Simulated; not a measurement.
A periodic model of alpha cristobalite, N on a O site: The frame is taken from a snapshot of dynamics held at 400 K (mean kinetic temperature of the stretch 367 K), run with the CHGNet potential and a short-range wall. The name is that of the starting crystal, which the dynamics can distort; the cell is held at a set size, which can lie a per cent or two off the relaxed lattice, and any defect was built in by hand and is neutral. The stretch lasted under a few ps.

```
CELL_PARAMETERS angstrom
     10.22272     0.00000     0.00000
      0.00000    10.22272     0.00000
      0.00000     0.00000     7.13834
ATOMIC_POSITIONS crystal
  Si 0.39808 0.13395 0.72408
  Si 0.10502 0.36487 0.23433
  Si 0.35465 0.38367 0.49034
  Si 0.16529 0.10230 0.00804
  O  0.30077 0.07756 0.89120
  O  0.33738 0.25836 0.61676
  O  0.21542 0.40424 0.38091
  O  0.41146 0.49414 0.63494
  O  0.11488 0.98316 0.13242
  O  0.04907 0.12158 0.84609
  O  0.17156 0.23074 0.13442
  O  0.46414 0.36638 0.32979
  Si 0.38216 0.61958 0.75855
  Si 0.10502 0.85500 0.26693
  Si 0.36539 0.86600 0.48819
  Si 0.11840 0.61216 0.99022
  O  0.25885 0.59218 0.88306
  O  0.37331 0.75148 0.64743
  O  0.21527 0.87007 0.42376
  O  0.40918 0.00806 0.58370
  O  0.08192 0.47490 0.07798
  O  0.01275 0.65628 0.83167
  O  0.14803 0.72283 0.14918
  O  0.47550 0.83730 0.31445
  Si 0.89741 0.12019 0.77957
  Si 0.61228 0.40130 0.24960
  Si 0.85929 0.36229 0.51112
  Si 0.63629 0.15019 0.99274
  O  0.79613 0.08811 0.95138
  O  0.85783 0.24863 0.66961
  O  0.72192 0.37050 0.41686
  O  0.89351 0.50269 0.61133
  O  0.58363 0.03171 0.11878
  N  0.55376 0.16946 0.79772
  O  0.65464 0.29029 0.10289
  O  0.97634 0.32398 0.35347
  Si 0.87028 0.61945 0.74654
  Si 0.60870 0.89766 0.22732
  Si 0.84692 0.87828 0.50649
  Si 0.63692 0.64872 0.02526
  O  0.76215 0.59105 0.90640
  O  0.83457 0.74989 0.63792
  O  0.72093 0.92460 0.38619
  O  0.88707 0.00303 0.62759
  O  0.63416 0.55458 0.21008
  O  0.50729 0.63979 0.90127
  O  0.67818 0.80063 0.07403
  O  0.96385 0.84492 0.35877
```

All values below come from PBE, scalar-relativistic without spin-orbit coupling (plane waves to 420 eV, PAW). Sampling: a 2×2×3 Γ-centred mesh; Fermi-Dirac width 0.02 eV; collinear spin, started from a total moment of 1 μB (at the end a net moment of 1.0 μB).

Problem. What static pressure (without the ions' kinetic part) does the frame have on this sampling and cutoff?

Solution. 1.76 GPa

Problem. Predict the force on each atom.

Solution. 
```csv
atom,Fx,Fy,Fz
Si1,-0.37,-1.50,0.40
Si2,0.39,-2.56,-0.11
Si3,-0.13,1.14,-0.89
Si4,-1.42,0.38,-1.96
O5,0.05,0.56,0.30
O6,-0.37,-1.45,0.95
O7,1.44,1.33,1.47
O8,-0.24,-0.71,-1.43
O9,0.13,-1.06,0.46
O10,0.44,0.31,0.51
O11,-0.46,1.80,0.77
O12,1.36,0.25,-1.04
Si13,1.60,0.06,1.66
Si14,0.24,-0.13,-1.49
Si15,1.54,0.56,0.41
Si16,1.08,1.66,-1.23
O17,-1.66,-0.26,0.90
O18,-0.04,1.85,-1.70
O19,0.85,0.22,0.71
O20,-0.06,-0.77,-0.76
O21,-0.87,-0.96,0.51
O22,0.78,-0.13,1.31
O23,-0.82,0.22,0.13
O24,-1.46,0.05,1.13
Si25,0.48,-1.60,0.43
Si26,0.28,-1.17,2.83
Si27,2.27,-0.37,0.20
Si28,4.00,-0.78,1.03
O29,-1.95,1.53,0.06
O30,-0.20,1.70,-0.52
O31,-2.17,0.35,-0.95
O32,0.17,-2.45,-1.78
O33,-1.20,0.70,0.43
N34,-1.13,0.34,-1.53
O35,-0.50,-0.49,-1.46
O36,-1.05,0.61,0.44
Si37,0.12,1.44,1.52
Si38,1.46,-0.08,0.47
Si39,0.47,0.19,-0.07
Si40,1.38,0.28,-1.09
O41,-0.25,-0.26,0.07
O42,-1.36,1.23,-1.10
O43,-0.78,-0.49,0.21
O44,0.17,-0.20,0.12
O45,-0.67,0.27,-0.40
O46,-0.37,-0.23,-0.01
O47,-1.01,-1.11,0.31
O48,-0.21,-0.28,-0.21
```
(forces in eV/Å)
